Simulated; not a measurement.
# PtS: response to strain

The reference is PtS (space group P4_2/mmc, No. 131; a = 3.4751 Å, c = 6.0673 Å). Axes: x, y, z lie along a, b, c of the conventional cell.

Strains are applied to the cell and any free atomic positions relax; under biaxial strain the out-of-plane vector relaxes too.

Method: Kohn–Sham DFT with the PBEsol functional, run with PAW and 420 eV plane waves, no SOC.

```csv
"biaxial strain, plane normal [001], relaxed out of plane (%)",out-of-plane strain (%)
0,0.00
0.6,-0.51
1.2,?
1.8,-1.49
2.4,-1.97
3,-2.44
```

Problem. Fit ε⊥ = −νε + γε² (strains in %) to the rows shown and predict the withheld row.

Solution. Least squares on the printed values gives ν = 0.85 (the biaxial Poisson response) and γ = 0.013 (largest residual 0.00 %); this predicts -1.00 %, and the run gives -1.00 %, in agreement.

No phonon test of stability was made.
